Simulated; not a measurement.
Consider AlP in the zinc blende structure (space group F-43m, No. 216; a = 5.4786 Å). Axes: x, y, z lie along the cube axes.

The values are results of r2SCAN, no SOC, not measurements.

Strains are applied to the cell and any free atomic positions relax; under biaxial strain the out-of-plane vector relaxes too.

One change was made to it. Results:

| quantity | base | after |
|---|---|---|
| energy relative to the base (free energy F) | 0 meV/atom | +3.9 meV/atom |
| valence-band top at Γ (three highest levels, from the VBM) | 0.00, 0.00, 0.00 eV | 0.00, 0.00, -0.11 eV |

### Question
Which of these changes matches the shifts?
A) uniaxial strain ε_yy = +2.12 %
B) uniaxial strain ε_zz = +0.81 %
C) tensor shear ε_xz = −1.01 %
D) biaxial strain +0.78 %, plane normal [111], relaxed out of plane
E) biaxial strain +1.86 %, plane normal [001], relaxed out of plane

### Answer
A, uniaxial strain ε_yy = +2.12 %. For comparison, the energy relative to the base in the other runs: biaxial strain +1.86 %, plane normal [001], relaxed out of plane gives +5.9 meV/atom; uniaxial strain ε_zz = +0.81 % gives +0.6 meV/atom; biaxial strain +0.78 %, plane normal [111], relaxed out of plane gives +1.6 meV/atom; tensor shear ε_xz = −1.01 % gives +1.8 meV/atom.

The levels and masses belong to the bands next to the band gap. No phonon test of stability was made.
